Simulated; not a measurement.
Structure of liquid or glassy (it is in mid-quench) Ta27N45 (periodic cell): The frame is taken from the quench, at a set temperature of 2320 K (mean kinetic temperature of the ramp that ends there 2777 K), run with the CHGNet potential and a short-range wall. N atoms were pushed apart under 1.9 Å during the dynamics, to hinder bonds among them. The volume is set by the preparation, not predicted. It is a model cell: composition and starting density were chosen by hand, and all elements were melted together. Levels lie close to the Fermi energy in this frame, and no moments were tried. The stretch lasted under a few ps.

```
Ta3N5
1.0
   10.10797     0.00000     0.00000
    0.00000    10.10797     0.00000
    0.00000     0.00000    10.10797
Ta N
27 45
Direct
  0.35980   0.56532   0.75106
  0.38666   0.53909   0.12084
  0.95386   0.83447   0.61756
  0.25398   0.94816   0.67858
  0.05195   0.15262   0.83502
  0.26131   0.79624   0.94848
  0.61551   0.66290   0.96170
  0.41358   0.24427   0.36068
  0.11182   0.67453   0.19578
  0.85896   0.13749   0.07872
  0.57665   0.34407   0.95413
  0.13174   0.35858   0.20386
  0.78245   0.61576   0.74166
  0.52201   0.99601   0.15636
  0.06144   0.56553   0.74319
  0.18684   0.25392   0.57031
  0.94857   0.50396   0.44311
  0.71208   0.97790   0.40965
  0.54373   0.38987   0.63966
  0.83343   0.27132   0.65145
  0.88106   0.40961   0.94246
  0.28672   0.60715   0.48536
  0.89165   0.83135   0.94717
  0.94046   0.14511   0.39104
  0.12463   0.99591   0.10423
  0.36316   0.10538   0.92717
  0.28132   0.93952   0.36349
  0.47546   0.06579   0.34004
  0.12425   0.44897   0.52899
  0.09934   0.80370   0.05084
  0.75407   0.07598   0.25874
  0.74067   0.30654   0.03859
  0.91057   0.45961   0.76114
  0.08851   0.01336   0.68219
  0.84799   0.62098   0.97991
  0.56812   0.82280   0.04613
  0.29912   0.12048   0.19827
  0.40283   0.63988   0.94238
  0.75256   0.15699   0.49387
  0.80233   0.82686   0.75172
  0.98696   0.26655   0.99668
  0.01834   0.65815   0.57292
  0.38090   0.90989   0.86032
  0.08691   0.90294   0.29987
  0.17630   0.50760   0.08144
  0.01508   0.98493   0.93758
  0.22289   0.18183   0.08552
  0.66096   0.29510   0.77789
  0.84511   0.93944   0.09882
  0.59912   0.51523   0.06198
  0.57700   0.79246   0.17061
  0.98856   0.47632   0.24393
  0.79605   0.78731   0.39643
  0.99143   0.15560   0.21270
  0.26210   0.14317   0.77344
  0.89304   0.97370   0.46773
  0.40674   0.39028   0.22192
  0.32669   0.88286   0.11785
  0.12844   0.79402   0.77339
  0.43984   0.54713   0.56152
  0.00162   0.23060   0.58290
  0.42900   0.37754   0.77833
  0.24932   0.05681   0.49755
  0.79279   0.44424   0.54960
  0.52077   0.14518   0.01067
  0.79147   0.68266   0.34452
  0.27457   0.63167   0.27722
  0.62096   0.57656   0.77353
  0.40928   0.27482   0.54591
  0.18711   0.25914   0.39062
  0.26185   0.79008   0.51781
  0.21034   0.44963   0.72490
```

Method: PBE, scalar-relativistic without spin-orbit coupling (plane waves to 420 eV, PAW). Sampling: the zone centre alone; Fermi-Dirac width 0.1 eV; no spin polarisation. One k-point is coarse where levels lie close to the Fermi energy, as here: forces can move by some tenths of an eV/Å on a denser mesh.

Q: What static pressure (without the ions' kinetic part) does the frame have on this sampling and cutoff?

A: 7.9 kbar

Q: List the forces that the calculation returns.

A: 
```json
[
 {"atom": "Ta1", "Fx": "1.84", "Fy": "-1.37", "Fz": "1.77"},
 {"atom": "Ta2", "Fx": "-2.23", "Fy": "2.49", "Fz": "1.16"},
 {"atom": "Ta3", "Fx": "0.93", "Fy": "3.66", "Fz": "1.51"},
 {"atom": "Ta4", "Fx": "0.76", "Fy": "-1.70", "Fz": "-0.76"},
 {"atom": "Ta5", "Fx": "1.09", "Fy": "-2.42", "Fz": "0.00"},
 {"atom": "Ta6", "Fx": "2.16", "Fy": "-2.17", "Fz": "-1.69"},
 {"atom": "Ta7", "Fx": "0.64", "Fy": "-0.95", "Fz": "-2.00"},
 {"atom": "Ta8", "Fx": "-4.20", "Fy": "-0.74", "Fz": "-1.34"},
 {"atom": "Ta9", "Fx": "-1.14", "Fy": "-1.60", "Fz": "0.63"},
 {"atom": "Ta10", "Fx": "-2.43", "Fy": "-1.11", "Fz": "0.88"},
 {"atom": "Ta11", "Fx": "-0.69", "Fy": "-2.05", "Fz": "-1.61"},
 {"atom": "Ta12", "Fx": "0.31", "Fy": "-2.00", "Fz": "-0.90"},
 {"atom": "Ta13", "Fx": "5.96", "Fy": "2.10", "Fz": "-2.32"},
 {"atom": "Ta14", "Fx": "-2.08", "Fy": "-0.20", "Fz": "1.00"},
 {"atom": "Ta15", "Fx": "4.77", "Fy": "2.17", "Fz": "-2.13"},
 {"atom": "Ta16", "Fx": "4.02", "Fy": "0.32", "Fz": "2.81"},
 {"atom": "Ta17", "Fx": "0.45", "Fy": "0.44", "Fz": "0.25"},
 {"atom": "Ta18", "Fx": "-1.47", "Fy": "3.08", "Fz": "-1.28"},
 {"atom": "Ta19", "Fx": "0.55", "Fy": "-1.08", "Fz": "-1.52"},
 {"atom": "Ta20", "Fx": "-4.72", "Fy": "0.90", "Fz": "-0.94"},
 {"atom": "Ta21", "Fx": "-2.06", "Fy": "0.32", "Fz": "3.06"},
 {"atom": "Ta22", "Fx": "-3.99", "Fy": "0.09", "Fz": "-2.99"},
 {"atom": "Ta23", "Fx": "0.23", "Fy": "-1.42", "Fz": "1.75"},
 {"atom": "Ta24", "Fx": "-1.56", "Fy": "-0.59", "Fz": "3.20"},
 {"atom": "Ta25", "Fx": "0.24", "Fy": "-0.53", "Fz": "5.74"},
 {"atom": "Ta26", "Fx": "-3.85", "Fy": "-3.01", "Fz": "0.88"},
 {"atom": "Ta27", "Fx": "-1.78", "Fy": "-2.05", "Fz": "-0.64"},
 {"atom": "N28", "Fx": "2.53", "Fy": "-3.02", "Fz": "0.13"},
 {"atom": "N29", "Fx": "-0.28", "Fy": "1.65", "Fz": "-1.68"},
 {"atom": "N30", "Fx": "-3.12", "Fy": "-2.02", "Fz": "0.05"},
 {"atom": "N31", "Fx": "-1.07", "Fy": "0.16", "Fz": "-0.72"},
 {"atom": "N32", "Fx": "1.82", "Fy": "-1.09", "Fz": "0.71"},
 {"atom": "N33", "Fx": "-0.43", "Fy": "-2.01", "Fz": "-0.62"},
 {"atom": "N34", "Fx": "-4.86", "Fy": "-0.53", "Fz": "-0.04"},
 {"atom": "N35", "Fx": "-0.16", "Fy": "0.91", "Fz": "-2.23"},
 {"atom": "N36", "Fx": "0.92", "Fy": "3.26", "Fz": "0.66"},
 {"atom": "N37", "Fx": "-0.26", "Fy": "0.04", "Fz": "-1.67"},
 {"atom": "N38", "Fx": "-1.17", "Fy": "0.52", "Fz": "-1.25"},
 {"atom": "N39", "Fx": "0.43", "Fy": "1.74", "Fz": "2.23"},
 {"atom": "N40", "Fx": "1.89", "Fy": "-0.81", "Fz": "-0.51"},
 {"atom": "N41", "Fx": "3.00", "Fy": "0.56", "Fz": "-1.59"},
 {"atom": "N42", "Fx": "-2.69", "Fy": "0.63", "Fz": "-1.44"},
 {"atom": "N43", "Fx": "-0.15", "Fy": "2.98", "Fz": "-2.66"},
 {"atom": "N44", "Fx": "2.98", "Fy": "0.04", "Fz": "-1.28"},
 {"atom": "N45", "Fx": "1.55", "Fy": "0.26", "Fz": "-0.41"},
 {"atom": "N46", "Fx": "0.33", "Fy": "5.48", "Fz": "-2.21"},
 {"atom": "N47", "Fx": "1.74", "Fy": "-0.32", "Fz": "-0.09"},
 {"atom": "N48", "Fx": "2.07", "Fy": "-0.08", "Fz": "-0.21"},
 {"atom": "N49", "Fx": "-0.34", "Fy": "-1.54", "Fz": "-2.46"},
 {"atom": "N50", "Fx": "-2.20", "Fy": "-2.47", "Fz": "1.28"},
 {"atom": "N51", "Fx": "-0.65", "Fy": "0.51", "Fz": "1.22"},
 {"atom": "N52", "Fx": "-0.52", "Fy": "0.79", "Fz": "2.04"},
 {"atom": "N53", "Fx": "-1.70", "Fy": "-3.22", "Fz": "-0.25"},
 {"atom": "N54", "Fx": "2.49", "Fy": "0.85", "Fz": "-1.59"},
 {"atom": "N55", "Fx": "-1.32", "Fy": "2.40", "Fz": "-1.41"},
 {"atom": "N56", "Fx": "3.06", "Fy": "-1.93", "Fz": "2.25"},
 {"atom": "N57", "Fx": "0.37", "Fy": "-2.80", "Fz": "1.58"},
 {"atom": "N58", "Fx": "0.23", "Fy": "1.83", "Fz": "0.78"},
 {"atom": "N59", "Fx": "0.04", "Fy": "-1.95", "Fz": "0.02"},
 {"atom": "N60", "Fx": "1.76", "Fy": "0.39", "Fz": "0.84"},
 {"atom": "N61", "Fx": "0.05", "Fy": "-1.30", "Fz": "0.11"},
 {"atom": "N62", "Fx": "-0.32", "Fy": "1.02", "Fz": "4.20"},
 {"atom": "N63", "Fx": "0.55", "Fy": "0.51", "Fz": "1.49"},
 {"atom": "N64", "Fx": "-0.47", "Fy": "0.66", "Fz": "-0.01"},
 {"atom": "N65", "Fx": "3.02", "Fy": "1.92", "Fz": "0.63"},
 {"atom": "N66", "Fx": "1.44", "Fy": "0.91", "Fz": "0.66"},
 {"atom": "N67", "Fx": "2.05", "Fy": "0.35", "Fz": "1.44"},
 {"atom": "N68", "Fx": "-6.82", "Fy": "-0.63", "Fz": "1.10"},
 {"atom": "N69", "Fx": "1.48", "Fy": "0.80", "Fz": "-0.01"},
 {"atom": "N70", "Fx": "0.39", "Fy": "1.88", "Fz": "-5.76"},
 {"atom": "N71", "Fx": "1.31", "Fy": "2.53", "Fz": "0.32"},
 {"atom": "N72", "Fx": "-0.68", "Fy": "-0.42", "Fz": "1.85"}
]
```
(forces in eV/Å)
